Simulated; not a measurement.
Base system: MgO in the rock salt structure (space group Fm-3m, No. 225; a = 4.254 Å). Axes: x, y, z lie along the cube axes.

One thing is altered: biaxial strain +1.16 %, plane normal [110], relaxed out of plane (Cartesian); in-plane vectors clamped, the third vector and the atoms free.

Levels (PAW, earlier PAW set): PBE (420 eV, no SOC); HSE06+SOC (420 eV, with spin-orbit coupling).

The geometry is relaxed with PBE.

| Property | Result |
|---|---|
| PBE band gap | 4.23 eV |
| PBE valence-band top at Γ | 0.00, -0.04, -0.12 eV |

Question: What does HSE06+SOC give at this geometry for the band gap and valence-band top at Γ?

Answer: The band gap goes up by 1.69 eV, from 4.23 eV to 5.92 eV; the valence-band top at Γ (three highest Kramers pairs, from the VBM) remains 0.00, -0.04, -0.12 eV.

A biaxial case was relaxed in a doubled cell and then solved in the primitive one. Single points use the geometry relaxed with PBE. The spin-orbit shifts are approximate. Whether these cells are dynamically stable was not tested.
